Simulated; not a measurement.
Defect: interstitial Li in TiO2 (Pbca), charge state +1. All values below come from PBE, PAW (plane waves to 420 eV).

Settings: 96 host sites, the relaxed PBE lattice, the Γ point alone, smearing 0.01 eV, spin-restricted, no image-charge correction. Energies are static. The charge state is imposed; whether it is stable for some Fermi level was not computed. Sites that were not tried may lie lower.

One image of a converged migration path:

```
LiTi32O64
1.0
   10.33969     0.00000     0.00000
    0.00000     9.25793     0.00000
    0.00000     0.00000    11.00846
Ti O Li
32 64 1
Direct
  0.06834   0.37290   0.20075
  0.06391   0.37412   0.70422
  0.56840   0.37267   0.20454
  0.57144   0.36547   0.70207
  0.43083   0.62877   0.29772
  0.43153   0.61312   0.79424
  0.93270   0.62778   0.29460
  0.92935   0.62782   0.79759
  0.17940   0.63091   0.45409
  0.18398   0.63402   0.95335
  0.68044   0.62938   0.45475
  0.67827   0.63272   0.95611
  0.31802   0.37139   0.04717
  0.31754   0.37113   0.54153
  0.81822   0.37080   0.04290
  0.81767   0.37100   0.54235
  0.31813   0.13229   0.29733
  0.31390   0.14342   0.79436
  0.81778   0.13321   0.29417
  0.81883   0.12791   0.79616
  0.18070   0.87214   0.20541
  0.17177   0.87427   0.69737
  0.68791   0.87203   0.20826
  0.67986   0.87039   0.70692
  0.43830   0.87254   0.06085
  0.43043   0.87197   0.54766
  0.93262   0.86950   0.04555
  0.92676   0.87119   0.54388
  0.06486   0.13193   0.45171
  0.06850   0.12673   0.95350
  0.56806   0.12760   0.45520
  0.56822   0.12914   0.95803
  0.23183   0.27016   0.19401
  0.23045   0.27022   0.69150
  0.73152   0.27095   0.19430
  0.73205   0.26871   0.69469
  0.26839   0.73005   0.30316
  0.26680   0.72699   0.80140
  0.76976   0.73062   0.30666
  0.76650   0.72995   0.80494
  0.01744   0.73104   0.44571
  0.01892   0.73026   0.94472
  0.51692   0.72939   0.44907
  0.51602   0.73449   0.94642
  0.48216   0.27214   0.05507
  0.48187   0.26979   0.55421
  0.98247   0.27190   0.05247
  0.98132   0.27177   0.55187
  0.48112   0.23064   0.30447
  0.48126   0.23043   0.80422
  0.98171   0.23063   0.30297
  0.98201   0.22842   0.80195
  0.01886   0.77000   0.19466
  0.01439   0.77040   0.69491
  0.52152   0.77136   0.19917
  0.51345   0.77233   0.70215
  0.27136   0.77364   0.05117
  0.26508   0.77399   0.55343
  0.76967   0.77033   0.05473
  0.76606   0.77036   0.55493
  0.23043   0.23065   0.44351
  0.23209   0.23240   0.94307
  0.73116   0.23111   0.44439
  0.73280   0.23099   0.94445
  0.40706   0.01212   0.42900
  0.41062   0.01525   0.93559
  0.90683   0.01247   0.42645
  0.90900   0.01080   0.92660
  0.09301   0.98995   0.07353
  0.08976   0.99177   0.57388
  0.59677   0.99188   0.07783
  0.59118   0.98886   0.57476
  0.34319   0.98911   0.18056
  0.34367   0.98669   0.68448
  0.84387   0.98971   0.17775
  0.84020   0.98871   0.67686
  0.15684   0.01087   0.32356
  0.16063   0.00956   0.82512
  0.65893   0.01138   0.32503
  0.65721   0.01038   0.82537
  0.15996   0.49173   0.07346
  0.15871   0.49033   0.57237
  0.65759   0.49111   0.07327
  0.65827   0.48888   0.57326
  0.34199   0.51128   0.42505
  0.34230   0.50935   0.92534
  0.84216   0.51080   0.42568
  0.84061   0.51247   0.92585
  0.09170   0.51148   0.32247
  0.09066   0.50992   0.82324
  0.59232   0.51170   0.32392
  0.59108   0.50876   0.82246
  0.40863   0.49103   0.17665
  0.40713   0.48583   0.67285
  0.90799   0.48977   0.17549
  0.90737   0.48926   0.67642
  0.38181   0.87580   0.82787
```
Cell charge +1.

Question: Which atoms (counted from 1) feel the largest forces?

Answer: 
```json
[
 {"atom": "97", "element": "Li", "Fx": "0.72", "Fy": "-0.05", "Fz (eV/Å)": "-0.42"},
 {"atom": "22", "element": "Ti", "Fx": "0.01", "Fy": "0.01", "Fz (eV/Å)": "0.11"},
 {"atom": "6", "element": "Ti", "Fx": "-0.01", "Fy": "-0.10", "Fz (eV/Å)": "0.02"},
 {"atom": "38", "element": "O", "Fx": "0.02", "Fy": "0.07", "Fz (eV/Å)": "0.07"},
 {"atom": "57", "element": "O", "Fx": "-0.04", "Fy": "-0.05", "Fz (eV/Å)": "0.07"}
]
```
